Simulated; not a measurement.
ZnS under load (space group I-4m2), r2SCAN with spin-orbit coupling, rigid bands. Condition of this run: biaxial stress in (001) of -4 GPa (compression positive) (the target of the relaxation). Band gap 2.40 eV, N_c = 2.15e18 cm⁻³ and N_v = 1.06e19 cm⁻³ at 300 K, conductivity masses along y (a = (0.00, 2.81, 2.51) Å; b = (2.81, 0.00, 2.51) Å; c = (2.81, 2.81, 0.00) Å) of 0.198 mₑ (electrons) and 0.788 mₑ (holes). Take k_BT = 0.02585 eV.

Question: A film of it is 8 nm thick, with its normal along the direction named. Estimate the confinement energies in an infinite well.

Answer: ħ²π²/(2m t²) = 0.376 eV·nm²/(m/mₑ × t²) gives 29.7 meV for electrons and 7.46 meV for holes, so the gap would widen to about 2.44 eV. Finite barriers and nonparabolic bands lower this, and with several valleys or bands the heaviest mass along the normal sets the lowest level, not this average.

Question: What thermal injection velocity √(2k_BT/πm) limits a ballistic channel along the direction named?

Answer: 1.21e7 cm/s for electrons and 6.06e6 cm/s for holes, a ratio of √(m_h/m_e) = 1.99, for dilute carriers.

Question: Find the intrinsic carrier density and the intrinsic Fermi level.

Answer: n_i = √(N_c N_v) exp(−E_g/2k_BT) = 4.77e18 × exp(−46.42) = 3.3e-2 cm⁻³. The level lies (k_BT/2) ln(N_v/N_c) = 21 meV from mid-gap (positive towards the conduction band). Each 0.1 eV added to the gap lowers n_i by a factor of 6.9.

Rigid bands with the computed gap; masses take one relaxation time for all states. Geometry: cell and atoms relaxed with PBEsol.
